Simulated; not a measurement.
## How far PBE and PBEsol part for KBr, 3 layers

Base system: KBr in the rock salt structure (space group Fm-3m, No. 225; a = 6.706 Å). Axes: x, y, z lie along the cube axes.

(Cell as relaxed with PBE.)

Levels (PAW): PBE (420 eV, spin-orbit coupling left out); PBEsol (420 eV, no SOC).

Each level relaxes its own structure.

```csv
base,PBE,PBEsol
volume per atom,37.69 Å³,35.12 Å³
lattice parameter a,6.706 Å,6.550 Å
band gap,4.31 eV,4.34 eV
```

Modification: a free-standing slab of 3 layers (6 atoms, 2 a layer) is cut normal to the z axis, with 15 Å of vacuum and the in-plane cell held at bulk.

| quantity | PBE | PBEsol |
|---|---|---|
| shift of the gap caused by the change | +0.01 eV | +0.08 eV |
| gap character | direct at Γ | direct at Γ |
| valence-band top at Γ (three highest levels, from the VBM) | 0.00, 0.00, -0.04 eV | 0.00, 0.00, -0.06 eV |

PBE's shift of the gap caused by the change lies 0.063 eV below PBEsol's; the two agree on the gap character. Neither level is exact; PBEsol is the comparison here, not a measurement.

No phonon test of stability was made. Labels are those of the standard path for the cell's own space group.
